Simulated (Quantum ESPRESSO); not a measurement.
Worked example: self-consistent single point of zinc-blende AlN (not the stable wurtzite phase; Imm2 once one atom is displaced, 2 atoms in the cell) in Quantum ESPRESSO.

Method: PBEsol, PseudoDojo standard norm-conserving (PBESOL) pseudopotentials (plane waves; Quantum ESPRESSO).

The change in words: 1 x 1 x 1 supercell, one N atom moved by 0.02 angstrom along z, a cubic axis of the reference crystal. This run's cell is turned against the reference, so in its own Cartesian axes the shift lies in the xy plane, along -x+y, and so do the forces. Reference geometry:
```
AlN
1.0
   -2.20095     0.00000     2.20095
    0.00000     2.20095     2.20095
   -2.20095     2.20095     0.00000
Al N
1 1
Direct
  0.00000   0.00000   0.00000
  0.25000   0.25000   0.25000
```

Reference input (self-consistent single point, DFT, PBEsol, plane waves, PseudoDojo standard norm-conserving (PBESOL) pseudopotentials): ecutwfc = 85 Ry; occupations = smearing; smearing = fermi-dirac; degauss = 0.0036749 Ry; potentials = {Al: Al.upf, N: N.upf}; K_POINTS = automatic 10 10 10 0 0 0; conv_thr = 1e-10 Ry; mixing_beta = 0.3. This run's input differs from it in these lines:

```diff
@@ -9,4 +9,6 @@
 &system
-   ibrav = 2
-   celldm(1) = 8.3183854280
+   ibrav = 11
+   celldm(1) = 5.8819867447
+   celldm(2) = 1.000000000000
+   celldm(3) = 1.414213562373
    nat = 2
@@ -27,3 +29,3 @@
 Al    0.0000000000    0.0000000000    0.0000000000
-N     0.2500000000    0.2500000000    0.2500000000
+N    -0.2545430000    0.5090860000    0.2454570000
 K_POINTS automatic
```

Output (repeated stretches shortened):

```
     Self-consistent Calculation

     iteration #  1     ecut=    85.00 Ry     beta= 0.30

     total energy              =     -25.46273488 Ry
     estimated scf accuracy    <       0.56545983 Ry

     iteration #  2     ecut=    85.00 Ry     beta= 0.30

     total energy              =     -25.52176651 Ry
     estimated scf accuracy    <       0.03505866 Ry

     iteration #  3     ecut=    85.00 Ry     beta= 0.30

     total energy              =     -25.52589868 Ry
     estimated scf accuracy    <       0.00664485 Ry

   [... 5 blocks of this kind left out ...]

     iteration #  9     ecut=    85.00 Ry     beta= 0.30

     total energy              =     -25.52615299 Ry
     estimated scf accuracy    <          5.8E-10 Ry

     iteration # 10     ecut=    85.00 Ry     beta= 0.30
     End of self-consistent calculation

     Number of k-points >= 100: set verbosity='high' to print the bands.

     the Fermi energy is     8.8062 ev

!    total energy              =     -25.52615299 Ry
     estimated scf accuracy    <          1.1E-11 Ry
     smearing contrib. (-TS)   =      -0.00000000 Ry
     internal energy E=F+TS    =     -25.52615299 Ry

     convergence has been achieved in  10 iterations

     Forces acting on atoms (cartesian axes, Ry/au):

     atom    1 type  1   force =    -0.00764662    0.00764662    0.00000000
     atom    2 type  2   force =     0.00764662   -0.00764662    0.00000000

     Total force =     0.015293     Total SCF correction =     0.000003

          total   stress  (Ry/bohr**3)                   (kbar)     P=      -32.89
  -0.00022440   0.00000243   0.00006047          -33.01        0.36        8.90
   0.00000243  -0.00022440   0.00006047            0.36      -33.01        8.90
   0.00006047   0.00006047  -0.00022196            8.90        8.90      -32.65

   JOB DONE.
```

The run converged in 10 iterations. Against the reference run the free energy rises by 1.4 meV/atom, the pressure hardly changes (-3.34 to -3.29 GPa), the largest force goes from 0.000 to 0.278 eV/Å and the gap on the mesh goes from 3.177 to 3.125 eV.

The starting cell has typed, rounded lattice constants, without a prior relaxation at this level. Its lattice was rescaled by up to half a per cent. For this run, on top of that: 1 x 1 x 1 supercell, one N atom moved by 0.02 angstrom along a cubic axis. With a pressure of about -3 GPa the cell is away from its equilibrium volume at this level.

Cost on one core of a shared machine: roughly 40 s.
